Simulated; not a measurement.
# HgO (model structure, started from the litharge type, P4/nmm, No. 129, 4 atoms in the cell): properties by level of theory

| level (code) | lattice parameter a (Å) | c axis length (Å) |
|---|---|---|
| PBE | ___ | 4.631 |
| PBEsol | ___ | 3.247 |
| PBE-D3(BJ) | ___ | 3.289 |

The relaxations ended in two different shapes of the layers. Under PBE they are nearly flat and far apart, with Hg at 0.05 c from the plane of the O atoms; under PBEsol and PBE-D3(BJ) they are puckered and close together, with Hg at 0.20 to 0.21 c.

Complete the blanks.


- PBE, lattice parameter a (Å): 4.564
- PBEsol, lattice parameter a (Å): 4.364
- PBE-D3(BJ), lattice parameter a (Å): 4.400

The program's density-functional and Hartree–Fock values are scalar-relativistic unless marked +SOC, with PAW data made under PBE.

A model structure was made by putting elements into a prototype or built by hand; it is no filed structure, need not be a known phase, and can be a saddle point held by its symmetry.
